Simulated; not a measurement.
**Response to strain in KCl**

Base system: KCl in the rock salt structure (space group Fm-3m, No. 225; a = 6.2427 Å). Axes: x, y, z lie along the cube axes.

Strains are applied to the cell and any free atomic positions relax.

Method: PBEsol, no spin-orbit coupling.

Notes on the quantities. energy relative to the base: free energy F.

```json
[
 {"change": "base", "energy relative to the base": "0 meV/atom", "electron mass": "0.43 mₑ (at Γ)", "volume per atom": "30.41 Å³"},
 {"change": "uniaxial strain ε_zz = −2.50 %", "energy relative to the base": "+2.9 meV/atom", "electron mass": "0.45 mₑ along z, 0.42 mₑ across (at Γ)", "volume per atom": "29.65 Å³"},
 {"change": "uniaxial strain ε_zz = −2.00 %", "energy relative to the base": "+1.8 meV/atom", "electron mass": "0.45 mₑ along z, 0.42 mₑ across (at Γ)", "volume per atom": "29.80 Å³"},
 {"change": "uniaxial strain ε_zz = −1.50 %", "energy relative to the base": "+1.0 meV/atom", "electron mass": "0.43 mₑ (at Γ)", "volume per atom": "29.95 Å³"},
 {"change": "uniaxial strain ε_zz = −1.00 %", "energy relative to the base": "+0.4 meV/atom", "electron mass": "0.43 mₑ (at Γ)", "volume per atom": "30.11 Å³"},
 {"change": "uniaxial strain ε_zz = −0.50 %", "energy relative to the base": "+0.1 meV/atom", "electron mass": "0.43 mₑ (at Γ)", "volume per atom": "30.26 Å³"},
 {"change": "uniaxial strain ε_zz = +0.50 %", "energy relative to the base": "+0.1 meV/atom", "electron mass": "0.44 mₑ (at Γ)", "volume per atom": "30.56 Å³"},
 {"change": "uniaxial strain ε_zz = +2.00 %", "energy relative to the base": "+1.5 meV/atom", "electron mass": "–", "volume per atom": "31.02 Å³"},
 {"change": "uniaxial strain ε_zz = +2.50 %", "energy relative to the base": "+2.2 meV/atom", "electron mass": "0.42 mₑ along z, 0.45 mₑ across (at Γ)", "volume per atom": "31.17 Å³"},
 {"change": "uniaxial strain ε_zz = +3.00 %", "energy relative to the base": "+3.1 meV/atom", "electron mass": "0.42 mₑ along z, 0.45 mₑ across (at Γ)", "volume per atom": "31.32 Å³"}
]
```

The levels and masses belong to the bands next to the band gap. Masses are band curvatures over ±0.01 Å⁻¹ around the edge. No phonon test of stability was made.
